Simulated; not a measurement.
Start of a relaxation of CaSi2 (0 0 1) on silicon (1 1 1) (film strained to the substrate, faces as cut), prepared with a machine-learned potential:

```yaml
crystal:
  lattice:
    - [3.86787, 0.00000, 0.00502]
    - [1.93394, 3.34968, 0.00758]
    - [-1.38898, 0.90881, 46.78513]
  atoms:
    - { symbol: Si, position: [0.16350, 0.95334, 0.03816] }
    - { symbol: Si, position: [0.82013, 0.62893, 0.02088] }
    - { symbol: Si, position: [0.54654, 0.23835, 0.10621] }
    - { symbol: Si, position: [0.20350, 0.91236, 0.08925] }
    - { symbol: Si, position: [0.91889, 0.54268, 0.17394] }
    - { symbol: Si, position: [0.57686, 0.21482, 0.15698] }
    - { symbol: Si, position: [0.28466, 0.85912, 0.24190] }
    - { symbol: Si, position: [0.94409, 0.52952, 0.22491] }
    - { symbol: Si, position: [0.57399, 0.21076, 0.31579] }
    - { symbol: Si, position: [0.27902, 0.87318, 0.29366] }
    - { symbol: Ca, position: [0.73957, 0.97202, 0.93669] }
    - { symbol: Ca, position: [0.32969, 0.70832, 0.82450] }
    - { symbol: Si, position: [0.10603, 0.26631, 0.98022] }
    - { symbol: Si, position: [0.97373, 0.38761, 0.78066] }
    - { symbol: Si, position: [0.36695, 0.68232, 0.89000] }
    - { symbol: Si, position: [0.68954, 0.02340, 0.87062] }
    - { symbol: Ca, position: [0.83464, 0.45858, 0.50290] }
    - { symbol: Ca, position: [0.48795, 0.12739, 0.38973] }
    - { symbol: Si, position: [0.19011, 0.78044, 0.54723] }
    - { symbol: Si, position: [0.15676, 0.78673, 0.34514] }
    - { symbol: Si, position: [0.48285, 0.13405, 0.45635] }
    - { symbol: Si, position: [0.80909, 0.47090, 0.43665] }
    - { symbol: Ca, position: [0.27676, 0.73679, 0.72005] }
    - { symbol: Ca, position: [0.88726, 0.43109, 0.60815] }
    - { symbol: Si, position: [0.63205, 0.05906, 0.76382] }
    - { symbol: Si, position: [0.53178, 0.10902, 0.56413] }
    - { symbol: Si, position: [0.92028, 0.41457, 0.67406] }
    - { symbol: Si, position: [0.24384, 0.75333, 0.65421] }
```

Computed with PBE (plane waves to 420 eV, PAW). Scalar-relativistic, without spin–orbit coupling; the runs are not spin-polarised. Its k-point mesh 9×9×1, Fermi–Dirac width 0.05 eV.

Held fixed: cell quantities a, b, gamma; free forces relaxed under 0.04 eV/Å.

Problem. What does it relax into, and how much energy is released?

Solution. The energy falls by 0.712 eV, and the end has space group P1.

```yaml
crystal:
  lattice:
    - [3.86761, 0.00020, 0.04579]
    - [1.93408, 3.34957, -0.01441]
    - [-0.89567, 0.31689, 46.70686]
  atoms:
    - { symbol: Si, position: [0.25378, 0.80897, 0.04518] }
    - { symbol: Si, position: [0.91953, 0.47446, 0.02802] }
    - { symbol: Si, position: [0.59181, 0.14563, 0.11290] }
    - { symbol: Si, position: [0.25758, 0.81117, 0.09598] }
    - { symbol: Si, position: [0.93157, 0.48209, 0.18048] }
    - { symbol: Si, position: [0.59733, 0.14762, 0.16362] }
    - { symbol: Si, position: [0.25592, 0.81879, 0.24787] }
    - { symbol: Si, position: [0.92261, 0.48373, 0.23124] }
    - { symbol: Si, position: [0.66056, 0.17252, 0.31737] }
    - { symbol: Si, position: [0.40624, 0.80765, 0.29696] }
    - { symbol: Ca, position: [0.58111, 0.13538, 0.93393] }
    - { symbol: Ca, position: [0.24137, 0.79496, 0.82081] }
    - { symbol: Si, position: [0.91677, 0.47132, 0.97827] }
    - { symbol: Si, position: [0.90593, 0.45846, 0.77729] }
    - { symbol: Si, position: [0.24496, 0.79938, 0.88741] }
    - { symbol: Si, position: [0.57712, 0.13141, 0.86655] }
    - { symbol: Ca, position: [0.89051, 0.44188, 0.49971] }
    - { symbol: Ca, position: [0.55137, 0.10600, 0.38671] }
    - { symbol: Si, position: [0.22622, 0.77732, 0.54301] }
    - { symbol: Si, position: [0.19953, 0.74594, 0.34571] }
    - { symbol: Si, position: [0.55423, 0.10614, 0.45374] }
    - { symbol: Si, position: [0.88662, 0.43862, 0.43313] }
    - { symbol: Ca, position: [0.23613, 0.78763, 0.71642] }
    - { symbol: Ca, position: [0.89637, 0.44753, 0.60381] }
    - { symbol: Si, position: [0.57166, 0.12396, 0.75975] }
    - { symbol: Si, position: [0.56053, 0.11165, 0.56058] }
    - { symbol: Si, position: [0.90030, 0.45133, 0.67050] }
    - { symbol: Si, position: [0.23240, 0.78345, 0.64981] }
```
